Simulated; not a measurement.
Defect migration in orthorhombic SrSnO3: interstitial H, charge state +1. Level of theory: PBE, PAW (plane waves to 420 eV).

80-site cell at the relaxed PBE lattice, one k-point at (0.250, 0.250, 0.250), smearing 0.01 eV, spin-restricted, no finite-size correction. No zero-point or tunnelling terms. The charge state is imposed; whether it is stable for some Fermi level was not computed. Sites that were not tried may lie lower.

Barriers: single points on a 2×2×2 k-point mesh shifted by half a step at the bands' geometries.

Relaxed starting cell (atoms counted from 1):

```
Sn16Sr16HO48
1.0
   11.62055     0.00000     0.00000
    0.00000     8.17892     0.00000
    0.00000     0.00000    11.55157
Sr Sn O H
16 16 48 1
Cartesian
  5.65835   6.13471   0.01498
  5.66425   6.13461   5.82660
 11.42450   6.13448   0.05011
 11.42148   6.13401   5.84403
  2.72964   6.13362   2.78160
  2.71721   6.13417   8.69541
  8.54164   6.13442   2.84198
  8.50545   6.13427   8.61669
  3.11613   2.04432   2.91140
  2.98153   2.04283   8.96727
  8.92056   2.04424   2.91024
  8.92602   2.04445   8.71664
  0.12728   2.04455   5.75053
  0.13120   2.04353  11.54194
  6.15687   2.04443   5.61715
  5.99665   2.04412  11.53403
  0.01273   4.08954   2.91287
 -0.00816   4.09840   8.67167
  5.82054   4.09500   2.89861
  5.77431   4.07488   8.63612
  0.01299  -0.00059   2.91331
 -0.00835  -0.00976   8.67145
  5.82052  -0.00591   2.89905
  5.77448   0.01405   8.63620
  2.90475  -0.01181   0.03624
  2.91118  -0.08420   5.76597
  8.70071   0.00087  -0.00646
  8.73257  -0.00837   5.77913
  2.90481   4.10032   0.03555
  2.91111   4.17384   5.76558
  8.70079   4.08812  -0.00646
  8.73245   4.09726   5.77909
  2.99817   6.13437   5.24004
  3.04857   6.13365  11.18350
  8.81122   6.13384   5.35922
  8.79011   6.13393  11.10781
  0.15517   6.13411   3.36065
  0.10117   6.13400   9.08291
  5.92503   6.13418   3.32234
  5.92193   6.13406   9.07069
  5.73337   2.04425   2.49468
  5.47486   2.04441   8.08272
 11.51241   2.04427   2.47739
 11.57612   2.04415   8.26668
  2.76830   2.04440   0.38379
  3.03803   2.04498   6.34777
  8.61699   2.04457   0.42572
  8.68829   2.04452   6.19503
  4.15683   4.37221   1.67567
  4.13272   4.49736   7.40776
  9.98153   4.41368   1.64398
  9.96603   4.40945   7.43483
  4.15859   7.89366   1.67363
  4.13437   7.77026   7.40644
  9.98373   7.85292   1.64110
  9.96796   7.85629   7.43198
  1.26969   7.84168   1.28703
  1.25765   7.88659   7.00983
  7.05518   7.85894   1.23465
  7.05845   7.89939   7.00250
  4.57493   3.75504   4.56761
  4.53102   3.75574  10.30521
 10.38868   3.78821   4.55106
 10.34642   3.76403  10.30592
  1.66068   0.42240   4.19712
  1.61394   0.25705   9.96087
  7.49513   0.31906   4.11798
  7.41775   0.36691   9.88986
  4.57390   0.33529   4.56627
  4.52933   0.33314  10.30372
 10.38735   0.30185   4.54920
 10.34375   0.32637  10.30268
  1.26770   4.42489   1.28409
  1.25533   4.37927   7.00662
  7.05308   4.40753   1.23187
  7.05653   4.36677   7.00011
  1.66226   3.66872   4.19430
  1.61698   3.83279   9.95658
  7.49631   3.77089   4.11569
  7.41970   3.72369   9.88714
  3.92855   2.04551   6.78286
```
Cell charge +1.

End state 1 differs by these moves (Å; atoms that move under 0.08 Å are left out):

```
atom  element     Δx     Δy     Δz
----  -------  -----  -----  -----
10         Sr   0.02  -0.09  -0.17
15         Sr  -0.09  -0.03   0.04
20         Sn   0.16   0.02   0.14
26         Sn   0.01   0.11   0.02
30         Sn  -0.10  -0.06  -0.10
33          O   0.04   0.00   0.11
42          O   0.12   0.06   0.09
46          O  -0.19   0.04  -0.10
50          O   0.05  -0.22  -0.01
62          O   0.07   0.02   0.03
65          O   0.00  -0.08  -0.05
73          O  -0.04  -0.02  -0.07
77          O  -0.02   0.05  -0.14
78          O   0.09  -0.02  -0.10
80          O   0.12  -0.01   0.04
81          H   0.44   1.27   0.48
```

Task: Estimate the forward and backward barriers to end state 1 that PBE, PAW returns for this input.

Result: forward 0.47 eV, backward 0.42 eV; at the saddle point atom 81 has neighbours O at 1.21, O at 1.29; Sn at 2.10 Å. The saddle point's order was not checked.

End state 2 differs by these moves (Å; atoms that move under 0.08 Å are left out):

```csv
atom,element,Δx,Δy,Δz
10,Sr,0.23,0.00,-0.01
11,Sr,-0.08,0.00,-0.01
13,Sr,-0.19,0.00,-0.17
15,Sr,-0.13,0.00,0.14
33,O,0.09,0.00,0.04
42,O,0.23,0.00,0.18
44,O,0.19,0.00,-0.16
46,O,-0.45,0.00,0.06
50,O,0.01,-0.10,0.03
54,O,0.01,0.10,0.03
58,O,0.01,-0.13,0.00
61,O,-0.08,-0.08,0.01
62,O,0.06,0.02,0.05
63,O,-0.09,0.04,-0.07
66,O,0.07,0.02,-0.05
67,O,-0.08,0.02,0.05
69,O,-0.08,0.08,0.01
70,O,0.06,-0.02,0.05
71,O,-0.09,-0.04,-0.07
74,O,0.00,0.13,0.00
78,O,0.06,-0.02,-0.05
79,O,-0.08,-0.02,0.04
81,H,-2.13,0.00,0.23
```

Task: Predict the forward and backward barriers to end state 2 from PBE, PAW.

Result: forward 0.59 eV, backward 0.53 eV; at the saddle point atom 81 has neighbours O at 0.96; Sr at 2.19 Å. The saddle point's order was not checked, and it lies on a symmetry element of the cell, where a band can be held.
